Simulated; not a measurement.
# zincblende ZnSe (F-43m) under biaxial stress in the (001) plane

Cell and atoms are relaxed with PBEsol to each stress (compression positive); bands and masses by r2SCAN with spin-orbit coupling, rigid bands (plane waves, PAW). Strains are changes of length against the unloaded cell.

```xyz
2
Lattice="0.0000 2.8167 2.8167 2.8167 0.0000 2.8167 2.8167 2.8167 0.0000" Properties=species:S:1:pos:R:3 pbc="T T T"
Zn     0.0000     0.0000     0.0000
Se     1.4083     1.4083     1.4083
```

```csv
stress (GPa),strain [001] (%),strain [100] (%),gap (eV),mₑ* [001],mₑ* [100],mₕ* [001],mₕ* [100]
-3.20,-5.84,4.70,1.503,0.127,0.129,0.25,0.65
-2.40,-4.15,3.38,1.591,0.130,0.131,0.29,0.65
-1.60,-2.61,2.16,1.675,0.132,0.133,0.37,0.67
-0.80,-1.25,1.05,1.753,0.134,0.134,0.54,0.70
0,0,0,1.822,0.135,0.135,0.67,0.67
2.40,3.25,-2.78,1.825,0.138,0.138,0.73,0.44
```

[001] is the normal of the loaded plane; [010] strains as [100]. Masses are conductivity masses at 300 K in electron masses.

### Question
From the two loads next to zero, find the biaxial modulus and the ratio of out-of-plane to in-plane strain.

### Answer
Between -0.80 and 2.40 GPa the strain along [100] changes by -3.83 % and that along [001] by 4.50 %. The modulus is 3.20/0.0383 = 84 GPa and the ratio of the strains 1.17 (PBEsol, atoms relaxed). For a cubic (001) plane the ratio is 2C₁₂/C₁₁ and the modulus C₁₁ + C₁₂ − 2C₁₂²/C₁₁, which gives C₁₁ ≈ 93 GPa and C₁₂ ≈ 55 GPa.

### Question
Is the response still linear at the largest tension?

### Answer
The modulus predicts 3.83 % at -3.20 GPa; the table has 4.70 %, so the crystal is softer there.

### Question
How fast does the gap move on either side of zero load?

### Answer
Under tension, (1.753 − 1.822) eV over -0.80 GPa = 86 meV/GPa, or about -6.6 eV per unit strain; under compression, (1.825 − 1.822) eV over 2.40 GPa = 1 meV/GPa, or about -0.1 eV per unit strain. The two slopes part by 85 meV/GPa; gaps are resolved to about 0.01 eV, which allows 17 meV/GPa, so they differ.

### Question
Take the carrier density and the relaxation time as fixed, so that ρ ∝ m*. What gauge factor (Δρ/ρ)/ε follows for current along [100] at the loads next to zero?

### Answer
holes at 2.40 GPa: (0.44/0.67 − 1)/-0.0278 ≈ 12. These are means over a finite load; the small-strain gauge factor differs, most where the load has already emptied the upper valleys or bands. Carriers and loads whose mass moves by under 12 % aren't resolved and aren't listed. The change of shape, which adds a term of order 1 to 2, and that of the scattering between valleys or bands are left out.

Masses are those of dilute carriers in rigid bands with one relaxation time, without polarons. Third decimals of gaps are kept for the arithmetic. Every relaxation keeps the zincblende phase (space group I-4m2 under this load), so a transition, a distortion that breaks the symmetry or fracture can't show.
